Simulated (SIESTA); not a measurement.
A self-consistent single point of GeO2 (P4_2/mnm, 6 atoms in the cell) with SIESTA.

Method of the run: GGA PBE with spin-orbit coupling, numerical atomic orbitals DZP, PseudoDojo PBE fully relativistic norm-conserving potentials (rewritten from UPF to PSML) in SIESTA.

```yaml
crystal:
  lattice:
    - [4.38948, 0.00000, 0.00000]
    - [0.00000, 4.38948, 0.00000]
    - [0.00000, 0.00000, 2.86155]
  atoms:
    - { symbol: Ge, position: [0.50000, 0.50000, 0.50000] }
    - { symbol: Ge, position: [0.00000, 0.00000, 0.00000] }
    - { symbol: O, position: [0.69423, 0.69423, 0.00000] }
    - { symbol: O, position: [0.30577, 0.30577, 0.00000] }
    - { symbol: O, position: [0.80577, 0.19423, 0.50000] }
    - { symbol: O, position: [0.19423, 0.80577, 0.50000] }
```

Reference input (self-consistent single point, DFT, GGA PBE, numerical atomic orbitals DZP, PseudoDojo PBE standard norm-conserving potentials (rewritten from UPF to PSML)): XC.functional = GGA; XC.authors = PBE; potentials = PseudoDojo PBE standard; PAO.BasisSize = DZP; PAO.EnergyShift = 0.01 Ry; MeshCutoff = 350 Ry; kgrid.MonkhorstPack = 7 7 10; OccupationFunction = FD; ElectronicTemperature = 0.05 eV; MaxSCFIterations = 150; SCF.Mixer.Method = Broyden; SCF.Mixer.Weight = 0.1. This run's input differs from it in these lines:

```diff
@@ -1,2 +1,2 @@
-# files in the folder: Ge.psml O.psml (PseudoDojo PBE standard)
+# files in the folder: Ge.psml O.psml (PseudoDojo PBE fully relativistic)
 SystemName  GeO2
@@ -38,2 +38,11 @@
 ElectronicTemperature        0.05 eV
+Spin                         spin-orbit
+%block DM.InitSpin
+  1 0.00 0.00 0.00
+  2 0.00 0.00 0.00
+  3 0.00 0.00 0.00
+  4 0.00 0.00 0.00
+  5 0.00 0.00 0.00
+  6 0.00 0.00 0.00
+%endblock DM.InitSpin
```

Output, abridged:

```
        iscf     Eharris(eV)        E_KS(eV)     FreeEng(eV)     dDmax    Ef(eV) dHmax(eV)
   scf:    1    -6628.467478    -6651.261004    -6651.261004  0.852441 -5.474559  6.876043
     spin moment: {S} , |S| = {    0.00000    0.00000    0.00000 }     0.00000
   scf:    2    -6655.163704    -6653.295956    -6653.295956  0.021091 -5.842476  5.639612
     spin moment: {S} , |S| = {    0.00000    0.00000    0.00000 }     0.00000
   scf:    3    -6657.171013    -6656.083518    -6656.083518  0.080649 -4.610210  1.486621
     spin moment: {S} , |S| = {   -0.00000    0.00000    0.00000 }     0.00000
   [... lines left out ...]
     spin moment: {S} , |S| = {   -0.00000   -0.00000   -0.00000 }     0.00000
   scf:    8    -6656.140891    -6656.140838    -6656.140838  0.000329 -4.810228  0.009695
     spin moment: {S} , |S| = {   -0.00000    0.00000    0.00000 }     0.00000
   scf:    9    -6656.140859    -6656.140848    -6656.140848  0.000190 -4.815575  0.000377
     spin moment: {S} , |S| = {   -0.00000    0.00000   -0.00000 }     0.00000
   scf:   10    -6656.140848    -6656.140848    -6656.140848  0.000010 -4.815500  0.000236
     spin moment: {S} , |S| = {   -0.00000   -0.00000   -0.00000 }     0.00000
SCF Convergence by DM+H criterion
max |DM_out - DM_in|         :     0.0000103999
max |H_out - H_in|      (eV) :     0.0002363774
SCF cycle converged after 10 iterations

Using DM_out to compute the final energy and forces

siesta: E_KS(eV) =            -6656.1408

siesta: E_KS - E_eggbox =     -6656.1408

siesta: Atomic forces (eV/Ang):
     1    0.000000    0.000000    0.000000
     2    0.000000    0.000000    0.000000
     3    0.141881    0.141881    0.000000
     4   -0.141881   -0.141881    0.000000
     5   -0.141881    0.141881   -0.000000
     6    0.141881   -0.141881   -0.000000
   Tot    0.000000    0.000000    0.000000
   Max    0.141881
   Res    0.094587    sqrt( Sum f_i^2 / 3N )
   Max    0.141881    constrained

   [... lines left out ...]
siesta: FreeEng =     -6656.140848
siesta: Cell volume =         55.134927 Ang**3
siesta:         238.07111540        240.76258907  kBar
   [... lines left out ...]
     3    -0.581766    6.581766    0.000000   -0.000000   -0.000000   -0.000000  O
     4    -0.581766    6.581766    0.000000    0.000000    0.000000   -0.000000  O
     5    -0.581766    6.581766    0.000000   -0.000000    0.000000   -0.000000  O
     6    -0.581766    6.581766    0.000000   -0.000000   -0.000000    0.000000  O
 Total     0.000000                0.000000   -0.000000   -0.000000    0.000000
```

The run converged in 10 iterations. Against the reference run the pressure hardly changes (23.82 to 23.81 GPa), the largest force hardly changes (0.203 to 0.201 eV/Å) and the gap on the mesh moves little (1.620 to 1.622 eV).

The starting cell comes from a database of computed structures (which also holds hypothetical and non-ambient phases and stackings), without a prior relaxation at this level. Its lattice was rescaled by a random factor within 2.5 % of one. Values carry the incompleteness of an atom-centred basis. With a pressure of about 24 GPa the cell is away from its equilibrium volume at this level.

Cost on one core of a shared machine: roughly 2 min.
